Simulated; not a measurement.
A structure of (Al,Y)N alloy cell Al7YN8 (wurtzite start) off equilibrium:

```
CELL_PARAMETERS angstrom
      6.44838     0.00000     0.00000
      0.00000     5.56070     0.00334
      0.00000     0.00307     5.09559
ATOMIC_POSITIONS crystal
  Al 0.00000 0.31597 0.00093
  Al 0.50000 0.33944 0.99368
  Al 0.25895 0.83972 0.00218
  Al 0.74105 0.83972 0.00218
  Al 0.26069 0.16493 0.49281
  Al 0.73931 0.16493 0.49281
  Al 0.50000 0.67340 0.49480
  Y  0.00000 0.66335 0.48767
  N  0.00000 0.27651 0.36968
  N  0.50000 0.34602 0.37300
  N  0.28048 0.85286 0.36766
  N  0.71952 0.85286 0.36766
  N  0.25446 0.16914 0.87187
  N  0.74554 0.16914 0.87187
  N  0.50000 0.66755 0.87155
  N  0.00000 0.66448 0.94765
```

Level of theory: PBE (plane waves to 420 eV, PAW). Spin–orbit coupling is left out. Its k-point mesh 3×4×4, Fermi–Dirac width 0.01 eV.

Problem. What forces act on the atoms (eV/Å, in the order given), and what is the pressure?

Solution. 
```
atom      Fx      Fy      Fz
----  ------  ------  ------
Al1    0.000  -0.017  -0.001
Al2    0.000  -0.119  -0.062
Al3    0.098   0.044  -0.058
Al4   -0.098   0.044  -0.058
Al5    0.020   0.029   0.012
Al6   -0.020   0.029   0.012
Al7    0.000  -0.103  -0.012
Y8     0.000   0.035  -0.175
N9     0.000   0.156   0.114
N10    0.000   0.101   0.126
N11   -0.021  -0.124   0.179
N12    0.021  -0.124   0.179
N13   -0.133  -0.001   0.019
N14    0.133  -0.001   0.019
N15    0.000   0.000   0.031
N16    0.000   0.051  -0.322
```

Pressure: 0.41 GPa.
